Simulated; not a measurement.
The (331) surface of silicon in its 1x1 cell, relaxed from an ideal cut (the real face may reconstruct), outermost plane spacing 0.31 Å in the ideal cut

The numbers are results of PBE (plane waves to 420 eV, PAW), not measurements.

Slab: 20 atoms, 11.6 Å thick at the start; k 7x3x1, smearing 0.025 eV, dipole-corrected; all atoms relaxed; held to the part of the start's symmetry that mesh and held atoms allow; no spin (no spin-polarised run to compare, though such a face may carry moments), no spin-orbit, no U. The slab shows no gap on its mesh.

```
Property                                                                                    Result
-------------------------------------------------------------------  -----------------------------
surface energy (mean of both faces)                                                      1.56 J/m²
surface energy before relaxation                                                         1.81 J/m²
work function of the top face                                                              4.72 eV
ionisation potential (bulk valence edge below the top vacuum level)                        4.80 eV
energy released by relaxation                                                              1.03 eV
cost                                                                 around 4 core-minutes (rough)
```
